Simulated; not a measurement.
ScSi (0 1 0) on silicon (1 1 0) (film strained to the substrate, started from cuts of the bulks and a machine-learned relaxation)

A periodic stack without vacuum, ScSi (0 1 0) on silicon (1 1 0) (film strained to the substrate, started from cuts of the bulks and a machine-learned relaxation): substrate slab Si32, film Sc12Si12, surface cells [[0, -1], [2, -1]] and [[1, 0], [1, 3]], film strained by -3.2 and -0.6 %, outermost planes Si/Si and Si/Si as cut, which need not be the usual terminations and can put a slab off its formula.

The start was prepared with a machine-learned potential, and the result is one local minimum, with the in-plane cell held and forces under 0.04 eV/Å; the film can end far from its bulk form.

Values marked by level come from PBE (plane waves to 420 eV, PAW); r2SCAN (plane waves to 500 eV, PAW). Geometries and values that name no level are of the first. Scalar-relativistic, without spin–orbit coupling; the runs are not spin-polarised; PBE gaps are too small against experiment. Its k-point mesh 7×3×1, Fermi–Dirac width 0.05 eV.

- interface area = 42.3 Å²
- period = 25.45 Å
- gaps between the outermost planes at the two interfaces = 1.59 and 1.62 Å
- Sc–Si contacts across the interfaces within 1.22 times the sum of covalent radii = 14, mean 3.02 Å
- Si–Si contacts across the interfaces within 1.22 times the sum of covalent radii = 9, mean 2.47 Å
- hole barrier (PBE) = 0.44 eV
- electron barrier (PBE) = 0.17 eV
- hole barrier (r2SCAN on the PBE geometry) = 0.55 eV
- electron barrier (r2SCAN on the PBE geometry) = 0.24 eV

```
CELL_PARAMETERS angstrom
      3.86725    -0.00042    -0.07944
      3.86526    10.93822    -0.25880
      2.36485     3.22158    25.36144
ATOMIC_POSITIONS crystal
  Si 0.44317 0.20577 0.11327
  Si 0.93176 0.70559 0.10661
  Si 0.81690 0.32752 0.11384
  Si 0.31564 0.83241 0.10628
  Si 0.27673 0.98642 0.03362
  Si 0.62536 0.45284 0.03450
  Si 0.66038 0.12246 0.03320
  Si 0.01163 0.58585 0.03505
  Si 0.40413 0.16591 0.26077
  Si 0.90452 0.66802 0.26182
  Si 0.77949 0.29132 0.26137
  Si 0.27969 0.79205 0.26136
  Si 0.16883 0.93267 0.18442
  Si 0.67391 0.44029 0.18665
  Si 0.54480 0.05621 0.18597
  Si 0.04938 0.56524 0.18507
  Si 0.37243 0.13292 0.41257
  Si 0.86656 0.62432 0.41338
  Si 0.74656 0.25691 0.41452
  Si 0.24364 0.74878 0.41172
  Si 0.13562 0.89855 0.33717
  Si 0.63858 0.39667 0.33737
  Si 0.51066 0.02420 0.33747
  Si 0.01397 0.52057 0.33699
  Si 0.25610 0.06824 0.56292
  Si 0.90618 0.59984 0.56605
  Si 0.64555 0.19957 0.56276
  Si 0.28530 0.73811 0.56640
  Si 0.11570 0.85946 0.48496
  Si 0.58760 0.35899 0.49230
  Si 0.49007 0.98130 0.48468
  Si 0.97126 0.48584 0.49238
  Sc 0.66808 0.33518 0.85679
  Sc 0.33304 0.66827 0.85360
  Sc 0.00263 0.00387 0.85383
  Sc 0.30399 0.14725 0.94051
  Sc 0.99468 0.48021 0.93943
  Sc 0.64877 0.81213 0.94481
  Si 0.64444 0.30674 0.96955
  Si 0.30978 0.64644 0.95735
  Si 0.98424 0.96989 0.95745
  Si 0.33949 0.17707 0.83059
  Si 0.00677 0.50735 0.82986
  Si 0.67328 0.84140 0.83145
  Sc 0.21377 0.38581 0.65400
  Sc 0.86652 0.71936 0.65773
  Sc 0.55619 0.05161 0.65975
  Sc 0.85657 0.19632 0.74529
  Sc 0.52607 0.53199 0.74471
  Sc 0.19436 0.86424 0.74182
  Si 0.18713 0.35797 0.76727
  Si 0.85369 0.69310 0.76798
  Si 0.52116 0.02277 0.76886
  Si 0.88198 0.22563 0.64150
  Si 0.55620 0.54926 0.64100
  Si 0.22107 0.89411 0.62898
```
